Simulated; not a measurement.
Surface energy of the (110) surface of beta Mo2N in its 1x1 cell (cut with top plane 2 Mo + N, bottom plane 2 Mo + N), outermost plane spacing 1.50 Å in the ideal cut, worked from total energies, which count from the potentials' own zero.

The numbers are results of PBEsol, at the PBE geometry (plane waves to 420 eV, PAW), not measurements.

Set-up: 24 atoms, Mo16N8, 10.5 Å thick at the start; mesh 8x8x1; 0.1 eV smearing; dipole correction on; single point; on the structure that PBE left under its start's symmetry; no spin, no spin-orbit, no U.

```tsv
quantity	value
slab, Mo16N8	-81388.1462 eV
bulk cell, Mo4N2, on the slab's in-plane mesh	-20349.2202 eV
area of one face	24.149 Å²
```

Problem. What surface energy follows, as the mean over the slab's two faces?

Solution. the slab holds N = 4 bulk cells, so E(slab) − N·E(bulk) = 8.735 eV. Divided by 2A = 48.30 Å² this is 180.8 meV/Å², and with 1 eV/Å² = 16.02 J/m², γ = 2.90 J/m².
